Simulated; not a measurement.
Step 5 of the relaxation of C on the Hf site in polar orthorhombic HfO2, charge 0: positions (Å) and forces (eV/Å). Level of theory: PBE, PAW (plane waves to 420 eV). 2×2×2 shifted k-points, no spin polarisation. The relaxation began from host sites, with small random moves.

```
96
Lattice="10.5877 0.0000 0.0000 0.0000 10.1382 0.0000 0.0000 0.0000 10.2024" Properties=species:S:1:pos:R:3:forces:R:3 pbc="T T T"
C      0.3337     0.7239     1.3567    5.7051   -0.3751    3.0797
Hf     2.4671     1.3909     3.8205    0.3566    0.4751    0.2586
Hf     2.7681     3.6772     1.3492   -0.5138   -0.1884   -0.3696
Hf     5.1215     3.7239     3.8668    0.0833    0.0388   -0.0435
O      0.6724     0.3660     2.9668   -0.2261    0.4573   -2.4535
O      1.1172     2.5835     0.0867    0.4290    0.6810   -0.4747
O      1.4815     2.7748     2.6630    0.4331    0.2928    0.4320
O      1.8284     0.3469     0.6570   -1.3171    0.2990    1.1678
O      3.3575     4.7211     3.1456    0.1804    0.2126    0.1209
O      3.8305     2.3487     0.0469   -0.0339   -0.0937    0.0102
O      4.0947     2.3383     2.5890   -0.0615   -0.0597    0.0732
O      4.5675     4.7299     0.5924    0.0875    0.0942   -0.0168
Hf     0.1705     1.3683     6.3838   -0.0971    0.2338    0.2765
Hf     2.4417     1.3595     8.9980   -0.3889    0.8835   -0.0190
Hf     2.8172     3.7162     6.4210   -0.0395   -0.0598    0.0702
Hf     5.1123     3.7332     8.9734   -0.0396    0.0017    0.0373
O      0.7234     0.3320     8.1814    0.0479   -0.0995    0.1985
O      1.2155     2.7289     5.1548    0.0233   -0.1513    0.1213
O      1.4337     2.7236     7.7220    0.1100   -0.0982   -0.1870
O      1.9111     0.3280     5.6231   -0.1329   -0.0901   -0.3334
O      3.3649     4.7313     8.2320    0.0279    0.0635   -0.0526
O      3.8541     2.3545     5.1368   -0.0531   -0.0793   -0.1324
O      4.0720     2.3437     7.6965   -0.0187    0.0338   -0.0009
O      4.5826     4.7293     5.6916    0.0136    0.0338    0.0285
Hf     0.1736     6.4018     1.3293    0.0450   -0.2796    0.0195
Hf     2.4695     6.4025     3.8796    0.0040   -0.1512    0.0129
Hf     2.8179     8.7812     1.3476    0.6348   -0.6847    0.0972
Hf     5.1172     8.7852     3.8747   -0.0095    0.1181    0.2137
O      0.7248     5.4014     3.1158    0.0438    0.2987   -0.0402
O      1.1980     7.7938     0.0507   -0.0728    0.4166    0.0726
O      1.4256     7.7884     2.5939    0.0406    0.2048    0.0966
O      1.9081     5.3637     0.5596    0.0234    0.3105    0.0124
O      3.3440     9.7893     3.1377   -0.1073    0.0694   -0.0526
O      3.8423     7.4214     0.0476    0.0015    0.0144    0.0945
O      4.0857     7.4080     2.6002   -0.0976    0.1634   -0.0833
O      4.5387     9.8202     0.5873   -0.1882    0.0014   -0.0162
Hf     0.1568     6.3800     6.4278    0.0310   -0.3448   -0.0165
Hf     2.4615     6.3970     8.9689   -0.0417   -0.2590    0.0698
Hf     2.8158     8.7915     6.4154    0.0318    0.1023   -0.0045
Hf     5.1171     8.7860     8.9733   -0.0498    0.1207   -0.0847
O      0.7067     5.3827     8.2422    0.0756    0.2763   -0.0941
O      1.1984     7.7829     5.1487   -0.0282    0.0282   -0.0070
O      1.4315     7.7870     7.7022   -0.1289    0.1856    0.0696
O      1.9391     5.4195     5.6997    0.0155    0.0077   -0.0276
O      3.3382     9.7978     8.2512   -0.0884   -0.0929    0.0562
O      3.8522     7.4210     5.1506    0.0042    0.0190   -0.0272
O      4.0823     7.4175     7.6980   -0.0175    0.0559   -0.0337
O      4.5738     9.8018     5.6887   -0.0488   -0.0441    0.0179
Hf     5.4635     1.3694     1.3160    0.0357    0.1104   -0.0187
Hf     7.7715     1.3614     3.8452    0.5183    0.5393   -0.3744
Hf     8.1308     3.6803     1.2839    0.4093   -0.5115    0.5622
Hf    10.4466     3.6584     3.7830   -0.6311   -0.6417   -0.5785
O      6.0046     0.3366     3.1286   -0.0254   -0.1799   -0.0456
O      6.4666     2.7373     0.0471   -0.2544   -0.2216   -0.0287
O      6.7277     2.7241     2.5863   -0.2861    0.0070    0.0072
O      7.2534     0.3534     0.6110    0.2572   -0.0739   -0.0876
O      8.6681     4.6921     3.1269   -0.0892    0.4771    0.1225
O      9.0231     2.4349    -0.0598   -0.3244    0.5260   -0.4808
O      9.3913     2.2722     2.5039   -0.5529    0.7842    0.6236
O      9.8551     4.7689     0.5678   -0.0570    0.2615   -0.0550
Hf     5.4635     1.3562     6.4212    0.0712    0.0254    0.0577
Hf     7.7669     1.3974     8.9558   -0.0324   -0.0104   -0.1625
Hf     8.1247     3.7297     6.4021    0.2393   -0.0591   -0.0441
Hf    10.3823     3.6618     9.0142    0.4788   -0.4805    0.5252
O      5.9911     0.3434     8.2497   -0.0511   -0.0511   -0.0541
O      6.5067     2.7233     5.1356    0.0082   -0.0439    0.0110
O      6.7202     2.7434     7.6853   -0.0653    0.0283   -0.0304
O      7.2335     0.3464     5.6982    0.0190   -0.1018    0.0907
O      8.6549     4.7479     8.2220   -0.1496    0.2669   -0.1820
O      9.1594     2.3442     5.0949    0.1056   -0.0361    0.2224
O      9.3686     2.3372     7.6525    0.0217   -0.0228   -0.1736
O      9.8788     4.7186     5.6541   -0.0093    0.1029    0.1109
Hf     5.4668     6.4072     1.3070   -0.0285   -0.2762   -0.1204
Hf     7.7764     6.3987     3.8668    0.1736   -0.4833    0.0301
Hf     8.0658     8.8314     1.3986   -0.9549   -0.7056    0.2790
Hf    10.4195     8.7896     3.8760   -0.3710   -0.6303    0.4676
O      6.0071     5.4214     3.1330    0.0412    0.0650    0.0284
O      6.5081     7.8234     0.0582   -0.1586   -0.0547    0.0697
O      6.7380     7.8023     2.5984    0.0093    0.0470   -0.1363
O      7.2452     5.4362     0.5833   -0.0758    0.2321   -0.0364
O      8.6481     9.7652     3.1739    0.1326   -0.1435   -0.0423
O      9.1813     7.6044     0.0860    0.0021    0.5566    0.0252
O      9.3810     7.4186     2.6068    0.1256    0.1465    0.0771
O     10.1183    10.2093     0.8151   -3.2145   -1.6235   -1.7272
Hf     5.4710     6.4161     6.4313    0.0425   -0.0018   -0.0134
Hf     7.7926     6.4416     8.9964   -0.1007   -0.2875    0.0316
Hf     8.1220     8.7965     6.4291   -0.2307    0.1243    0.0446
Hf    10.4771     8.8082     8.9226   -0.0301   -0.9912   -0.9998
O      6.0223     5.4311     8.2575   -0.0171    0.0678   -0.0076
O      6.5077     7.7918     5.1475   -0.0511    0.0356   -0.0181
O      6.7439     7.7968     7.7081    0.0496    0.0007   -0.0515
O      7.2232     5.4128     5.6821   -0.0137    0.0592   -0.0540
O      8.6872     9.8077     8.2856    0.1513    0.0024    0.2476
O      9.1457     7.4129     5.1561    0.0862    0.1577   -0.0335
O      9.4028     7.4421     7.7202    0.0964    0.0268   -0.0202
O      9.8768     9.8022     5.6810    0.0543   -0.0711   -0.1927
```

The cell's energy here lies 4.57 eV above the relaxed end, reached after 14 steps.
